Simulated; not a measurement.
Base system: BeSe in the zinc blende structure (space group F-43m, No. 216; a = 5.1776 Å). Axes: x, y, z lie along the cube axes.

All numbers come from plane-wave PAW DFT at the PBE level (unnamed code 420 eV), no SOC.

Before the change:

- Valence-band top at Γ: 0.00, 0.00, 0.00 eV
- Band gap: 2.67 eV

One thing is altered: tensile biaxial strain of 0.83 % in the plane normal to [111], as in epitaxy on a mismatched substrate; the out-of-plane cell vector and the atoms relax.

Predict the new hole mass, valence-band top at Γ, band gap and ratio −ε⊥/ε∥.

The hole mass comes out as 0.16 mₑ out of plane, 1.1 mₑ in plane (at Γ); the valence-band top at Γ (three highest levels, from the VBM) changes from 0.00, 0.00, 0.00 eV to 0.00, -0.08, -0.08 eV; the band gap drops by 0.026 eV (2.67 eV → 2.65 eV); the ratio −ε⊥/ε∥ is 0.37.

Masses are band curvatures over ±0.01 Å⁻¹ around the edge. Whether these cells are dynamically stable was not tested.
